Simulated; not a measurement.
Start from Li₂Se in the anti-fluorite structure (space group Fm-3m, No. 225; a = 5.945 Å). Axes: x, y, z lie along the cube axes.

Computed with PBEsol/PAW, no spin-orbit coupling.

Now apply this change: an isotropic linear strain of +1.00 %; the atoms relax in the strained cell.

**Question.** Predict the stress tensor and what it implies for the stiffness.

**Answer.** Stress of the strained cell less that of the base (GPa, compression positive):
```
  -0.99    0.00    0.00
   0.00   -0.99    0.00
   0.00    0.00   -0.99
```

Then B = −ΔP/(ΔV/V₀) with ΔV/V₀ = 0.0303 gives secant stiffness values (nonlinear terms included at this strain): B ≈ 33 GPa.

No phonon test of stability was made.
